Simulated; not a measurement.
Start of a relaxation of (MgTe)4/(CdTe)5 zinc blende (111) superlattice on InSb (MgTe held in this type, which need not be the stable form):

```yaml
crystal:
  lattice:
    - [4.69247, 0.00000, 0.00000]
    - [-2.34624, 4.06380, 0.00000]
    - [0.00000, 0.00000, 33.95047]
  atoms:
    - { symbol: Mg, position: [0.00000, 0.00000, 0.00000] }
    - { symbol: Te, position: [0.00000, 0.00000, 0.08201] }
    - { symbol: Mg, position: [0.33333, 0.66667, 0.10934] }
    - { symbol: Te, position: [0.33333, 0.66667, 0.19135] }
    - { symbol: Mg, position: [0.66667, 0.33333, 0.21869] }
    - { symbol: Te, position: [0.66667, 0.33333, 0.30069] }
    - { symbol: Mg, position: [0.00000, 0.00000, 0.32803] }
    - { symbol: Te, position: [0.00000, 0.00000, 0.41004] }
    - { symbol: Cd, position: [0.33333, 0.66667, 0.43817] }
    - { symbol: Te, position: [0.33333, 0.66667, 0.52256] }
    - { symbol: Cd, position: [0.66667, 0.33333, 0.55069] }
    - { symbol: Te, position: [0.66667, 0.33333, 0.63509] }
    - { symbol: Cd, position: [0.00000, 0.00000, 0.66322] }
    - { symbol: Te, position: [0.00000, 0.00000, 0.74761] }
    - { symbol: Cd, position: [0.33333, 0.66667, 0.77574] }
    - { symbol: Te, position: [0.33333, 0.66667, 0.86014] }
    - { symbol: Cd, position: [0.66667, 0.33333, 0.88827] }
    - { symbol: Te, position: [0.66667, 0.33333, 0.97266] }
```

Level of theory: PBE (plane waves to 420 eV, PAW). Spin–orbit coupling is left out. Its k-point mesh 6×6×1, Fermi–Dirac width 0.01 eV.

Held fixed: cell quantities a, b, angles; free forces relaxed under 0.02 eV/Å.

Task: What does it relax into, and how much energy is released?

Result: The energy falls by 0.018 eV, and the end has space group P3m1, which the start had and the run cannot lower.

```yaml
crystal:
  lattice:
    - [4.69247, 0.00000, 0.00000]
    - [-2.34624, 4.06380, 0.00000]
    - [0.00000, 0.00000, 33.84502]
  atoms:
    - { symbol: Mg, position: [0.00000, 0.00000, 0.99890] }
    - { symbol: Te, position: [0.00000, 0.00000, 0.08237] }
    - { symbol: Mg, position: [0.33333, 0.66667, 0.10835] }
    - { symbol: Te, position: [0.33333, 0.66667, 0.19172] }
    - { symbol: Mg, position: [0.66667, 0.33333, 0.21770] }
    - { symbol: Te, position: [0.66667, 0.33333, 0.30108] }
    - { symbol: Mg, position: [0.00000, 0.00000, 0.32685] }
    - { symbol: Te, position: [0.00000, 0.00000, 0.41017] }
    - { symbol: Cd, position: [0.33333, 0.66667, 0.43824] }
    - { symbol: Te, position: [0.33333, 0.66667, 0.52281] }
    - { symbol: Cd, position: [0.66667, 0.33333, 0.55071] }
    - { symbol: Te, position: [0.66667, 0.33333, 0.63541] }
    - { symbol: Cd, position: [0.00000, 0.00000, 0.66334] }
    - { symbol: Te, position: [0.00000, 0.00000, 0.74804] }
    - { symbol: Cd, position: [0.33333, 0.66667, 0.77594] }
    - { symbol: Te, position: [0.33333, 0.66667, 0.86062] }
    - { symbol: Cd, position: [0.66667, 0.33333, 0.88866] }
    - { symbol: Te, position: [0.66667, 0.33333, 0.97343] }
```
